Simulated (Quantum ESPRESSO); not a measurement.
Checking a run of Quantum ESPRESSO on MgSiN2 (Pna2_1, 16 atoms in the cell). The aim is a self-consistent single point with DFT, PBE, plane waves, GBRV 1.5 ultrasoft (PBE) pseudopotentials.

This input was run:

```fortran
&CONTROL
    calculation = 'scf'
    prefix = 'run'
    outdir = './tmp/'
    pseudo_dir = './'
    tprnfor = .true.
    tstress = .true.
/
&SYSTEM
    ibrav = 0
    nat = 16
    ntyp = 3
    ecutwfc = 40
    ecutrho = 200
    occupations = 'fixed'
    nbnd = 50
/
&ELECTRONS
    conv_thr = 1.0e-11
    mixing_beta = 0.9
    mixing_ndim = 2
/
ATOMIC_SPECIES
Mg    24.3050  mg_pbe_v1.4.uspp.F.UPF
Si    28.0850  si_pbe_v1.uspp.F.UPF
N     14.0070  n_pbe_v1.2.uspp.F.UPF
CELL_PARAMETERS {angstrom}
   5.29358900     0.00000000     0.00000000
   0.00000000     6.49079100     0.00000000
   0.00000000     0.00000000     5.00754900
ATOMIC_POSITIONS {angstrom}
Mg    3.08796221    5.69268334    4.94355252
Mg    2.20562679    0.79810766    2.43977802
Mg    4.85242129    2.44728784    2.43977802
Mg    0.44116771    4.04350316    4.94355252
Si    0.37071004    0.81426973    0.00215325
Si    4.92287896    5.67652127    2.50592775
Si    2.27608446    4.05966523    2.50592775
Si    3.01750454    2.43112577    0.00215325
N     3.22644250    5.47816270    2.05865347
N     2.06714650    1.01262830    4.56242797
N     4.71394100    2.23276720    4.56242797
N     0.57964800    4.25802380    2.05865347
N     2.90273953    2.62922471    1.73892147
N     2.39084947    3.86156629    4.24269597
N     5.03764397    5.87462021    4.24269597
N     0.25594503    0.61617079    1.73892147
K_POINTS {automatic}
3 2 3  0 0 0
```

Output, abridged:

```
     Message from routine setup:
     using ibrav=0 with symmetry is DISCOURAGED, use correct ibrav instead
     G-vector sticks info
     --------------------
     sticks:   dense  smooth     PW     G-vecs:    dense   smooth      PW
   [... lines left out ...]
        15        N      tau(  15) = (   0.9516500   1.1097613   0.8014782  )
        16        N      tau(  16) = (   0.0483500   0.1163994   0.3284957  )

     number of k points=     8
                       cart. coord. in units 2pi/alat
        k(    1) = (   0.0000000   0.0000000   0.0000000), wk =   0.1111111
        k(    2) = (   0.0000000   0.0000000   0.3523739), wk =   0.2222222
        k(    3) = (   0.0000000  -0.4077769   0.0000000), wk =   0.1111111
        k(    4) = (   0.0000000  -0.4077769   0.3523739), wk =   0.2222222
        k(    5) = (   0.3333333   0.0000000   0.0000000), wk =   0.2222222
        k(    6) = (   0.3333333   0.0000000   0.3523739), wk =   0.4444444
        k(    7) = (   0.3333333  -0.4077769   0.0000000), wk =   0.2222222
        k(    8) = (   0.3333333  -0.4077769   0.3523739), wk =   0.4444444

     Dense  grid:    55473 G-vectors     FFT dimensions: (  48,  60,  48)

     Smooth grid:    39683 G-vectors     FFT dimensions: (  48,  50,  40)

     Initial potential from superposition of free atoms

     starting charge      94.7963, renormalised to      96.0000
     Self-consistent Calculation

     iteration #  1     ecut=    40.00 Ry     beta= 0.90

     total energy              =    -700.15665259 Ry
     estimated scf accuracy    <       4.17963523 Ry

     iteration #  2     ecut=    40.00 Ry     beta= 0.90

     total energy              =    -700.94972614 Ry
     estimated scf accuracy    <       7.15238685 Ry

     iteration #  3     ecut=    40.00 Ry     beta= 0.90

     total energy              =    -702.12349456 Ry
     estimated scf accuracy    <       0.05376279 Ry

   [... 11 blocks of this kind left out ...]

     iteration # 15     ecut=    40.00 Ry     beta= 0.90

     total energy              =    -702.17865467 Ry
     estimated scf accuracy    <          6.3E-11 Ry

     iteration # 16     ecut=    40.00 Ry     beta= 0.90
     End of self-consistent calculation

     highest occupied, lowest unoccupied level (ev):     7.5106   11.7462

!    total energy              =    -702.17865467 Ry
     estimated scf accuracy    <          4.7E-12 Ry

     convergence has been achieved in  16 iterations

     Forces acting on atoms (cartesian axes, Ry/au):

     atom    1 type  1   force =     0.00113061    0.00049500    0.00159359
     atom    2 type  1   force =    -0.00113061   -0.00049500    0.00159359
     atom    3 type  1   force =    -0.00113061    0.00049500    0.00159359
     atom    4 type  1   force =     0.00113061   -0.00049500    0.00159359
     atom    5 type  2   force =    -0.00033753    0.00030634   -0.00132078
   [... lines left out ...]

     Total force =     0.010826     Total SCF correction =     0.000004

          total   stress  (Ry/bohr**3)                   (kbar)     P=       19.12
   0.00011900   0.00000000   0.00000000           17.51        0.00        0.00
   0.00000000   0.00013462   0.00000000            0.00       19.80        0.00
   0.00000000   0.00000000   0.00013623            0.00        0.00       20.04

   JOB DONE.
```

Question: Is this run sound? If not, what is wrong?

Answer: The results can be used. The input holds unsuitable density mixing, which can do harm: too large a step with little history lets the density overshoot, and too small a step makes little progress in the iterations allowed. Here it did none. The run converged in 16 iterations, and against the sound input the free energy is nearly the same (within 1 meV/atom), the pressure stays at 1.91 GPa, the largest force stays at 0.092 eV/Å and the gap on the mesh stays at 4.236 eV.

The sound input it was made from differs as follows (other fixes are possible):
```diff
-    mixing_beta = 0.9
-    mixing_ndim = 2
+    mixing_beta = 0.7
```

With that input, the run converged in 14 iterations: free energy E − TS -9553.6273 eV; top of the valence band (on the code's own zero) 7.51 eV; gap on the k-point mesh 4.24 eV; pressure 1.91 GPa; largest force (vector length) 0.092 eV/Å (DFT, PBE, plane waves, GBRV 1.5 ultrasoft (PBE) pseudopotentials).

On the sound input: the starting cell comes from a database of computed structures (which also holds hypothetical and non-ambient phases and stackings), without a prior relaxation at this level. Its lattice was rescaled by a random factor within 2.5 % of one.
